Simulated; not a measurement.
An input (PBE (PAW; 420 eV plane waves; scalar-relativistic without spin-orbit coupling)):

Input:
```yaml
crystal:
  lattice:
    - [3.2162767678, 0, 0]
    - [0, 4.5485022254, 0]
    - [0, 0, 21.4325535356]
  atoms:
    - { symbol: N, position: [0.75, 0.5, 0.349934971] }
    - { symbol: Ga, position: [0.25, 0.25, 0.349934971] }
    - { symbol: N, position: [1.25, 1, 0.4249674855] }
    - { symbol: Ga, position: [0.75, 0.75, 0.4249674855] }
    - { symbol: N, position: [1.75, 1.5, 0.5] }
    - { symbol: Ga, position: [1.25, 1.25, 0.5] }
    - { symbol: N, position: [2.25, 2, 0.5750325145] }
    - { symbol: Ga, position: [1.75, 1.75, 0.5750325145] }
    - { symbol: N, position: [2.75, 2.5, 0.650065029] }
    - { symbol: Ga, position: [2.25, 2.25, 0.650065029] }
basis: { ecutwfc: 420, ecutrho_ratio: 4, xc_grid: 2, fft_grid_basis: typed }
kpoints: { mp_grid: { grid: [10, 7, 1] } }
hamiltonian:
  xc: pbe
  dispersion: none
  pseudopotentials: { kind: paw }
scf: { occupations: { method: fermi_dirac, width: 0.05 }, convergence: { dr2_threshold: 0.000000001 } }
relax: { f_tol: 0.01, max_steps: 50 }
output: { forces: true, stress: true }
checkpoint: { write: state.ck, write_every: 1000 }
```

### Question
Which symmetry and how many k-points will the program report, and about how many plane waves at Γ?

### Answer
Space group Pmm2 (ITA 25) with 4 operations, k-points 24 of 70, and 6171 plane waves at Γ.

Stability against distortions was not tested. The cell was made from GaN in the zinc blende structure (space group F-43m, No. 216) by this change: a free-standing slab of 5 layers (10 atoms, 2 a layer) is cut normal to [110], with 15 Å of vacuum and the in-plane cell held at bulk. This is not the structure that GaN has at room temperature and ambient pressure.
